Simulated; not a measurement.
Here is the system:

End structure of the (100) surface of silicon, 2 pairs of surface atoms bonded, CH3 on every dangling bond (bottom of the slab: built like the top, H on every dangling bond, free):

```xyz
60
Lattice="7.7357 0.0000 0.0000 0.0000 7.7357 0.0000 0.0000 0.0000 32.5000" Properties=species:S:1:pos:R:3 pbc="T T T"
Si    -0.0001     0.7260     9.7330
Si     0.0000     3.1419     9.7330
Si     3.8678     0.7260     9.7330
Si     3.8679     3.1419     9.7330
Si     1.9340     3.7652    10.9492
Si     1.9339     0.1027    10.9492
Si     5.8019     3.7652    10.9492
Si     5.8017     0.1027    10.9492
Si     1.9339     1.9339    12.4355
Si     1.9339     5.8018    12.2127
Si     5.8018     1.9339    12.4355
Si     5.8018     5.8018    12.2127
Si     3.8679     5.8018    13.6269
Si     3.8679     1.9339    13.7538
Si     0.0000     5.8018    13.6269
Si     0.0000     1.9339    13.7538
Si     3.8679     3.8679    15.0588
Si     3.8679     0.0000    15.0588
Si     0.0000     3.8679    15.0588
Si     0.0000     0.0000    15.0588
Si     5.8018     0.0000    16.4263
Si     5.8018     3.8679    16.4263
Si     1.9339     0.0000    16.4263
Si     1.9339     3.8679    16.4263
Si     5.8018     5.8018    17.8568
Si     5.8018     1.9339    17.7323
Si     1.9340     5.8018    17.8568
Si     1.9339     1.9339    17.7323
Si    -0.0001     1.9340    19.0525
Si     0.0000     5.8018    19.2697
Si     3.8678     1.9340    19.0525
Si     3.8679     5.8018    19.2697
Si    -0.0120     0.1007    20.5357
Si     0.0120     3.7671    20.5359
Si     3.8559     0.1007    20.5357
Si     3.8799     3.7671    20.5359
Si     1.9473     3.1446    21.7643
Si     1.9207     0.7230    21.7642
Si     5.8152     3.1446    21.7643
Si     5.7885     0.7230    21.7642
H     -0.0001     0.1964     8.3263
H      0.0000     3.6715     8.3263
H      3.8678     0.1964     8.3263
H      3.8679     3.6715     8.3263
C      1.9686     3.7525    23.5769
H      2.2820     4.8021    23.6363
H      0.9766     3.6656    24.0370
H      2.6704     3.1559    24.1749
C      1.8991     0.1145    23.5768
H      1.2008     0.7145    24.1760
H      1.5803     6.8020    23.6357
H      2.8925     7.9320    24.0354
C      5.8365     3.7525    23.5769
H      6.1499     4.8021    23.6363
H      4.8444     3.6656    24.0370
H      6.5383     3.1559    24.1749
C      5.7669     0.1145    23.5768
H      5.0687     0.7145    24.1760
H      5.4482     6.8020    23.6357
H      6.7603     7.9320    24.0354
```

Slab: 60 atoms, 16.2 Å thick at the start with caps and adatoms; k 4x4x1, smearing 0.025 eV, dipole-corrected; 8 atoms held, the rest relaxed; no symmetry held; no spin, no spin-orbit, no U. It is one candidate, not shown to be the stable structure of the face.

Task: Give the highest filled level below the top vacuum level at the level PBE.

Result: 4.03 eV

Task: Estimate the gap of the slab on its k-mesh that PBE returns for this input.

Result: 0.99 eV
